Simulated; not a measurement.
A computed series for BeSe: response to strain

Consider BeSe in the zinc blende structure (space group F-43m, No. 216; a = 5.178 Å). Axes: x, y, z lie along the cube axes.

Strains are applied to the cell and any free atomic positions relax; under biaxial strain the out-of-plane vector relaxes too; under stress the whole cell relaxes.

Method: Kohn–Sham DFT with the PBE functional, run with PAW and 420 eV plane waves, without spin-orbit coupling.

| variant | band gap | shortest interatomic distance | smallest direct gap | space group |
|---|---|---|---|---|
| base | 2.67 eV | 4.237 bohr | 4.22 eV | F-43m (No. 216) |
| biaxial strain −1.86 %, plane normal [110], relaxed out of plane | 2.44 eV | 4.177 bohr | 4.26 eV | Imm2 (No. 44) |
| isotropic strain −4.88 % | 2.31 eV | 4.030 bohr | 4.96 eV | F-43m (No. 216) |
| isotropic strain −1.56 % | 2.57 eV | 4.171 bohr | 4.57 eV | F-43m (No. 216) |
| isotropic strain +4.89 % | 2.93 eV | 4.444 bohr | 3.25 eV | F-43m (No. 216) |
| uniaxial strain ε_zz = −0.55 % | 2.62 eV | 4.229 bohr | 4.24 eV | I-4m2 (No. 119) |
| tensor shear ε_yz = −0.77 % | 2.61 eV | 4.224 bohr | 4.15 eV | Imm2 (No. 44) |
| tensor shear ε_yz = −1.26 % | 2.56 eV | 4.216 bohr | 4.08 eV | Imm2 (No. 44) |
| uniaxial stress, 1 GPa compression along x | 2.56 eV | [?] | [?] | I-4m2 (No. 119) |
| tensor shear ε_yz = +1.03 % | 2.58 eV | 4.220 bohr | 4.11 eV | Imm2 (No. 44) |

**Question.** Complete the table.

**Answer.** 
- uniaxial stress, 1 GPa compression along x, shortest interatomic distance: 4.231 bohr
- uniaxial stress, 1 GPa compression along x, smallest direct gap: 4.21 eV

Stability under load was not tested beyond the relaxation.
